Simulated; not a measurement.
Take HfN in the rock salt structure (space group Fm-3m, No. 225; a = 4.5482 Å; relaxed with 0.1 eV smearing) as the base. Axes: x, y, z lie along the cube axes.

Calculations: plane-wave PAW DFT at the PBE level (unnamed code 420 eV), without spin-orbit coupling.

Modification: tensor shear ε_xy = +1.14 % (engineering shear γ = 0.0228), atoms relaxed at fixed cell.

Q: Predict the stress tensor and what it implies for the stiffness.

A: Stress of the strained cell less that of the base (GPa, compression positive):
```
    0.1    -2.7     0.0
   -2.7     0.1     0.0
    0.0     0.0     0.0
```

Then −Δσ/γ with γ = 2ε = 0.0228 gives relaxed-ion elastic constants: C66 ≈ 118 GPa.

No phonon test of stability was made. All final runs are without spin polarisation.
